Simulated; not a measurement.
A structure of Pt-slab on HfO2(111)-slab (a run towards one local minimum of the spacing) (the planes next to the gap being O below and Pt above; HfO2 in its cubic fluorite phase; both layers compressed in the plane to share one cell, with their layer spacings not yet relaxed) off equilibrium:

```yaml
crystal:
  lattice:
    - [6.89994, 0.00000, 0.00000]
    - [-3.44997, 5.97553, 0.00000]
    - [0.00000, 0.00000, 34.31000]
  atoms:
    - { symbol: O, position: [0.00000, 0.00000, 0.26231] }
    - { symbol: O, position: [0.00000, 0.50000, 0.26231] }
    - { symbol: O, position: [0.50000, 0.00000, 0.26231] }
    - { symbol: O, position: [0.50000, 0.50000, 0.26231] }
    - { symbol: Hf, position: [0.16667, 0.33333, 0.28360] }
    - { symbol: Hf, position: [0.16667, 0.83333, 0.28360] }
    - { symbol: Hf, position: [0.66667, 0.33333, 0.28360] }
    - { symbol: Hf, position: [0.66667, 0.83333, 0.28360] }
    - { symbol: O, position: [0.33333, 0.16667, 0.30489] }
    - { symbol: O, position: [0.33333, 0.66667, 0.30489] }
    - { symbol: O, position: [0.83333, 0.16667, 0.30489] }
    - { symbol: O, position: [0.83333, 0.66667, 0.30489] }
    - { symbol: O, position: [0.16667, 0.33333, 0.34746] }
    - { symbol: O, position: [0.16667, 0.83333, 0.34746] }
    - { symbol: O, position: [0.66667, 0.33333, 0.34746] }
    - { symbol: O, position: [0.66667, 0.83333, 0.34746] }
    - { symbol: Hf, position: [0.33333, 0.16667, 0.36875] }
    - { symbol: Hf, position: [0.33333, 0.66667, 0.36875] }
    - { symbol: Hf, position: [0.83333, 0.16667, 0.36875] }
    - { symbol: Hf, position: [0.83333, 0.66667, 0.36875] }
    - { symbol: O, position: [0.00000, 0.00000, 0.39003] }
    - { symbol: O, position: [0.00000, 0.50000, 0.39003] }
    - { symbol: O, position: [0.50000, 0.00000, 0.39003] }
    - { symbol: O, position: [0.50000, 0.50000, 0.39003] }
    - { symbol: O, position: [0.33333, 0.16667, 0.43261] }
    - { symbol: O, position: [0.33333, 0.66667, 0.43261] }
    - { symbol: O, position: [0.83333, 0.16667, 0.43261] }
    - { symbol: O, position: [0.83333, 0.66667, 0.43261] }
    - { symbol: Hf, position: [0.00000, 0.00000, 0.45389] }
    - { symbol: Hf, position: [0.00000, 0.50000, 0.45389] }
    - { symbol: Hf, position: [0.50000, 0.00000, 0.45389] }
    - { symbol: Hf, position: [0.50000, 0.50000, 0.45389] }
    - { symbol: O, position: [0.16667, 0.33333, 0.47518] }
    - { symbol: O, position: [0.16667, 0.83333, 0.47518] }
    - { symbol: O, position: [0.66667, 0.33333, 0.47518] }
    - { symbol: O, position: [0.66667, 0.83333, 0.47518] }
    - { symbol: Pt, position: [0.19048, 0.23809, 0.53930] }
    - { symbol: Pt, position: [0.33333, 0.66667, 0.53930] }
    - { symbol: Pt, position: [0.47619, 0.09524, 0.53930] }
    - { symbol: Pt, position: [0.61905, 0.52381, 0.53930] }
    - { symbol: Pt, position: [0.76190, 0.95238, 0.53930] }
    - { symbol: Pt, position: [0.90476, 0.38095, 0.53930] }
    - { symbol: Pt, position: [0.04762, 0.80952, 0.53930] }
    - { symbol: Pt, position: [0.00000, 0.00000, 0.60543] }
    - { symbol: Pt, position: [0.14286, 0.42857, 0.60543] }
    - { symbol: Pt, position: [0.28571, 0.85714, 0.60543] }
    - { symbol: Pt, position: [0.42857, 0.28571, 0.60543] }
    - { symbol: Pt, position: [0.57143, 0.71429, 0.60543] }
    - { symbol: Pt, position: [0.71429, 0.14286, 0.60543] }
    - { symbol: Pt, position: [0.85714, 0.57143, 0.60543] }
    - { symbol: Pt, position: [0.95238, 0.19048, 0.67156] }
    - { symbol: Pt, position: [0.09524, 0.61905, 0.67156] }
    - { symbol: Pt, position: [0.23810, 0.04762, 0.67156] }
    - { symbol: Pt, position: [0.38095, 0.47619, 0.67156] }
    - { symbol: Pt, position: [0.52381, 0.90476, 0.67156] }
    - { symbol: Pt, position: [0.66667, 0.33333, 0.67156] }
    - { symbol: Pt, position: [0.80952, 0.76190, 0.67156] }
    - { symbol: Pt, position: [0.19048, 0.23809, 0.73770] }
    - { symbol: Pt, position: [0.33333, 0.66667, 0.73770] }
    - { symbol: Pt, position: [0.47619, 0.09524, 0.73770] }
    - { symbol: Pt, position: [0.61905, 0.52381, 0.73770] }
    - { symbol: Pt, position: [0.76190, 0.95238, 0.73770] }
    - { symbol: Pt, position: [0.90476, 0.38095, 0.73770] }
    - { symbol: Pt, position: [0.04762, 0.80952, 0.73770] }
```

Method: PBE+D3(BJ) (plane waves to 420 eV, PAW). No spin–orbit coupling. Its k-point mesh 6×6×1, Fermi–Dirac width 0.05 eV. A dipole correction is on.

**Question.** What forces act on the atoms (eV/Å, in the order given)?

**Answer.** 
```csv
atom,Fx,Fy,Fz
O1,0.000,0.000,-1.820
O2,0.000,0.000,-1.820
O3,0.000,0.000,-1.820
O4,0.000,0.000,-1.820
Hf5,0.000,0.001,0.603
Hf6,0.001,0.000,0.603
Hf7,0.000,0.000,0.605
Hf8,-0.001,0.000,0.603
O9,-0.001,0.000,0.777
O10,0.000,0.000,0.777
O11,0.001,-0.001,0.777
O12,0.000,0.001,0.777
O13,0.001,-0.009,-0.819
O14,-0.008,0.003,-0.819
O15,0.000,0.000,-0.820
O16,0.007,0.005,-0.819
Hf17,0.025,0.014,-0.035
Hf18,0.000,0.000,-0.059
Hf19,-0.025,0.015,-0.035
Hf20,0.000,-0.029,-0.035
O21,0.000,0.000,0.753
O22,0.009,-0.010,0.637
O23,-0.013,-0.003,0.637
O24,0.004,0.013,0.637
O25,-0.053,-0.056,-0.600
O26,0.000,0.000,-0.642
O27,0.075,-0.018,-0.600
O28,-0.022,0.074,-0.600
Hf29,0.000,0.000,-0.015
Hf30,-0.191,-0.136,0.416
Hf31,-0.022,0.234,0.416
Hf32,0.213,-0.097,0.416
O33,0.352,-0.375,0.282
O34,-0.501,-0.117,0.282
O35,0.000,0.000,-0.538
O36,0.149,0.493,0.282
Pt37,0.106,0.346,-1.268
Pt38,0.000,0.000,-0.737
Pt39,0.177,-0.092,-0.860
Pt40,-0.168,-0.108,-0.860
Pt41,-0.352,-0.081,-1.268
Pt42,-0.009,0.200,-0.860
Pt43,0.247,-0.264,-1.268
Pt44,0.000,0.000,-0.145
Pt45,-0.046,0.077,0.364
Pt46,0.089,0.002,0.364
Pt47,-0.080,-0.057,0.241
Pt48,-0.043,-0.078,0.364
Pt49,0.090,-0.041,0.241
Pt50,-0.010,0.098,0.241
Pt51,0.030,0.015,-0.168
Pt52,0.046,0.070,-0.147
Pt53,-0.002,-0.033,-0.168
Pt54,-0.083,0.005,-0.147
Pt55,0.038,-0.074,-0.147
Pt56,0.000,0.000,-0.397
Pt57,-0.028,0.018,-0.168
Pt58,0.025,0.018,1.429
Pt59,0.000,0.000,1.507
Pt60,0.004,0.003,1.479
Pt61,0.000,-0.005,1.479
Pt62,-0.028,0.013,1.429
Pt63,-0.004,0.002,1.479
Pt64,0.003,-0.031,1.429
```
